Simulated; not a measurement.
The parent structure is BP in the zinc blende structure (space group F-43m, No. 216; a = 4.520 Å). Axes: x, y, z lie along the cube axes.

All numbers come from PBEsol (plane waves to 420 eV, PAW, without spin-orbit coupling).

Now apply this change: the cell is scaled by 0.9900 in all directions; the atoms relax in the strained cell.

### Question
Predict the stress tensor and what it implies for the stiffness.

### Answer
Stress of the strained cell less that of the base (GPa, compression positive):
```
   5.41    0.00    0.00
   0.00    5.41    0.00
   0.00    0.00    5.41
```

Then B = −ΔP/(ΔV/V₀) with ΔV/V₀ = -0.0297 gives secant stiffness values (nonlinear terms included at this strain): B ≈ 182 GPa.

As a check, the harmonic strain energy −½ V₀ Δσ:ε is 5.8 meV/atom; the computed energy rise is 5.6 meV/atom.

No phonon test of stability was made.

The program is a quantum-chemistry and plane-wave code.
